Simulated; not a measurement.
**Pressure series in PbTiO3**

Consider PbTiO3 (space group P4mm, No. 99; a = 3.842 Å, c = 4.487 Å).

Cell and atoms are relaxed at each pressure.

All numbers come from r2SCAN, no spin-orbit coupling.

Candidates:
(a) pressure 15 GPa
(b) pressure 75 GPa
(c) pressure 3 GPa
(d) pressure −1 GPa
(e) pressure −2 GPa

For the base:

- Band gap = 2.15 eV

**Question.** Order them by band gap, lowest first.

**Answer.** (b) pressure 75 GPa (1.32 eV), (a) pressure 15 GPa (1.84 eV), (c) pressure 3 GPa (2.02 eV), (d) pressure −1 GPa (2.20 eV), (e) pressure −2 GPa (2.25 eV)

Spin-orbit coupling, missing from the scalar runs, can matter with Pb. Load acts through the strain it causes; cell and atoms are relaxed under it. No phonon test of stability was made. Competing high-pressure phases were not computed. The final runs are not spin-polarised. Along this pressure series the structure jumps between pressure 30 GPa and pressure 50 GPa; cells beyond that are another form of it.
